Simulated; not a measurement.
# How far PBE and r2SCAN part for CsCl, pressure 3 GPa

Take CsCl in the CsCl type structure (space group Pm-3m, No. 221; a = 4.205 Å) as the base.

(Cell as relaxed with PBE.)

Levels (PAW): PBE (420 eV, spin-orbit coupling left out); r2SCAN (500 eV, spin-orbit coupling left out).

Each level relaxes its own structure.

| base | PBE | r2SCAN |
|---|---|---|
| volume per atom | 37.18 Å³ | 35.49 Å³ |
| lattice parameter a | 4.205 Å | 4.140 Å |
| band gap | 5.01 eV | 5.91 eV |

Perturbation: a hydrostatic pressure of 3 GPa.

| quantity | PBE | r2SCAN |
|---|---|---|
| electron mass (degenerate bands, along [100]) | 0.34, 1.3 mₑ (at Γ) | ___ |
| shift of the gap caused by the change | +0.29 eV | ___ |
| band gap | 5.30 eV | ___ |
| lattice parameter a | 4.008 Å | ___ |

Task: What does r2SCAN give?

Result: 
- electron mass (degenerate bands, along [100]), r2SCAN: 0.33, 1.2 mₑ (at Γ)
- shift of the gap caused by the change, r2SCAN: -0.15 eV
- band gap, r2SCAN: 5.77 eV
- lattice parameter a, r2SCAN: 3.978 Å

PBE's shift of the gap caused by the change lies 0.44 eV above r2SCAN's; PBE's band gap lies 0.463 eV below r2SCAN's; PBE's lattice parameter a lies 0.0305 Å above r2SCAN's (0.8 %). Neither level is exact; r2SCAN is the comparison here, not a measurement.

Load acts through the strain it causes; cell and atoms are relaxed under it. Masses are band curvatures over ±0.01 Å⁻¹ around the edge. Whether these cells are dynamically stable was not tested.
